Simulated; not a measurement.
Start of a relaxation of Ag-slab on CaF2(111)-slab (a run towards one local minimum of the spacing) (layers strained to one cell):

```
CELL_PARAMETERS angstrom
      7.52670     0.00000     0.00000
     -3.76335     6.51832     0.00000
      0.00000     0.00000    35.13000
ATOMIC_POSITIONS crystal
  F  0.00000 0.00000 0.25619
  F  0.00000 0.50000 0.25619
  F  0.50000 0.00000 0.25619
  F  0.50000 0.50000 0.25619
  Ca 0.16667 0.33333 0.27863
  Ca 0.16667 0.83333 0.27863
  Ca 0.66667 0.33333 0.27863
  Ca 0.66667 0.83333 0.27863
  F  0.33333 0.16667 0.30106
  F  0.33333 0.66667 0.30106
  F  0.83333 0.16667 0.30106
  F  0.83333 0.66667 0.30106
  F  0.16667 0.33333 0.34592
  F  0.16667 0.83333 0.34592
  F  0.66667 0.33333 0.34592
  F  0.66667 0.83333 0.34592
  Ca 0.33333 0.16667 0.36836
  Ca 0.33333 0.66667 0.36836
  Ca 0.83333 0.16667 0.36836
  Ca 0.83333 0.66667 0.36836
  F  0.00000 0.00000 0.39079
  F  0.00000 0.50000 0.39079
  F  0.50000 0.00000 0.39079
  F  0.50000 0.50000 0.39079
  F  0.33333 0.16667 0.43566
  F  0.33333 0.66667 0.43566
  F  0.83333 0.16667 0.43566
  F  0.83333 0.66667 0.43566
  Ca 0.00000 0.00000 0.45809
  Ca 0.00000 0.50000 0.45809
  Ca 0.50000 0.00000 0.45809
  Ca 0.50000 0.50000 0.45809
  F  0.16667 0.33333 0.48052
  F  0.16667 0.83333 0.48052
  F  0.66667 0.33333 0.48052
  F  0.66667 0.83333 0.48052
  Ag 0.23809 0.04762 0.54315
  Ag 0.38095 0.47619 0.54315
  Ag 0.52381 0.90476 0.54315
  Ag 0.66667 0.33333 0.54315
  Ag 0.80952 0.76191 0.54315
  Ag 0.95238 0.19048 0.54315
  Ag 0.09524 0.61905 0.54315
  Ag 0.42857 0.28571 0.61004
  Ag 0.57143 0.71429 0.61004
  Ag 0.71429 0.14286 0.61004
  Ag 0.85714 0.57143 0.61004
  Ag 0.00000 0.00000 0.61004
  Ag 0.14286 0.42857 0.61004
  Ag 0.28571 0.85714 0.61004
  Ag 0.47619 0.09524 0.67693
  Ag 0.61905 0.52381 0.67693
  Ag 0.76191 0.95238 0.67693
  Ag 0.90476 0.38095 0.67693
  Ag 0.04762 0.80952 0.67693
  Ag 0.19048 0.23810 0.67693
  Ag 0.33333 0.66667 0.67693
  Ag 0.23809 0.04762 0.74382
  Ag 0.38095 0.47619 0.74382
  Ag 0.52381 0.90476 0.74382
  Ag 0.66667 0.33333 0.74382
  Ag 0.80952 0.76191 0.74382
  Ag 0.95238 0.19048 0.74382
  Ag 0.09524 0.61905 0.74382
```

Calculation: PBE+D3(BJ) (plane waves to 420 eV, PAW). Spin–orbit coupling is left out. Its k-point mesh 5×5×1, Fermi–Dirac width 0.05 eV. A dipole correction is on.

Held fixed: the whole cell; x and y of atoms 51, 52, 53, 54, 55, 56, 57, 58, 59, 60, 61, 62, 63, 64 are held; free forces relaxed under 0.02 eV/Å.

Question: What does it relax into, and how much energy is released?

Answer: The energy falls by 1.157 eV, and the end has space group P3, which the start had and the run cannot lower; the largest move of an atom within the cell is 0.500 Å (F1).

```
CELL_PARAMETERS angstrom
      7.52670     0.00000     0.00000
     -3.76335     6.51832     0.00000
      0.00000     0.00000    35.13000
ATOMIC_POSITIONS crystal
  F  0.00000 0.00000 0.24195
  F  0.00000 0.50000 0.24196
  F  0.50000 0.00000 0.24196
  F  0.50000 0.50000 0.24196
  Ca 0.16664 0.33327 0.26676
  Ca 0.16664 0.83336 0.26676
  Ca 0.66667 0.33333 0.26678
  Ca 0.66673 0.83336 0.26676
  F  0.33339 0.16670 0.29071
  F  0.33333 0.66667 0.29071
  F  0.83330 0.16669 0.29071
  F  0.83331 0.66661 0.29071
  F  0.16651 0.33303 0.33543
  F  0.16652 0.83349 0.33543
  F  0.66667 0.33333 0.33551
  F  0.66697 0.83348 0.33543
  Ca 0.33330 0.16666 0.35936
  Ca 0.33333 0.66667 0.35923
  Ca 0.83334 0.16664 0.35936
  Ca 0.83336 0.66670 0.35936
  F  0.00000 0.00000 0.38328
  F  0.00036 0.50015 0.38312
  F  0.49979 0.99964 0.38312
  F  0.49985 0.50021 0.38312
  F  0.33409 0.16709 0.42779
  F  0.33333 0.66667 0.42780
  F  0.83291 0.16700 0.42779
  F  0.83300 0.66591 0.42779
  Ca 0.00000 0.00000 0.45173
  Ca 0.00031 0.50008 0.45161
  Ca 0.49977 0.99969 0.45161
  Ca 0.49992 0.50023 0.45161
  F  0.16649 0.33320 0.47534
  F  0.16671 0.83351 0.47534
  F  0.66667 0.33333 0.47562
  F  0.66680 0.83329 0.47534
  Ag 0.23813 0.04731 0.55357
  Ag 0.38022 0.47597 0.55417
  Ag 0.52403 0.90425 0.55417
  Ag 0.66667 0.33333 0.55268
  Ag 0.80918 0.76187 0.55357
  Ag 0.95269 0.19082 0.55357
  Ag 0.09575 0.61978 0.55417
  Ag 0.42892 0.28536 0.62144
  Ag 0.57127 0.71394 0.62190
  Ag 0.71464 0.14356 0.62144
  Ag 0.85644 0.57108 0.62144
  Ag 0.00000 0.00000 0.62148
  Ag 0.14267 0.42873 0.62190
  Ag 0.28606 0.85733 0.62190
  Ag 0.47619 0.09524 0.68890
  Ag 0.61905 0.52381 0.68890
  Ag 0.76190 0.95238 0.68880
  Ag 0.90476 0.38095 0.68890
  Ag 0.04762 0.80952 0.68880
  Ag 0.19048 0.23810 0.68880
  Ag 0.33333 0.66667 0.68910
  Ag 0.23810 0.04762 0.75707
  Ag 0.38095 0.47619 0.75718
  Ag 0.52381 0.90476 0.75718
  Ag 0.66667 0.33333 0.75718
  Ag 0.80952 0.76190 0.75707
  Ag 0.95238 0.19048 0.75707
  Ag 0.09524 0.61905 0.75718
```
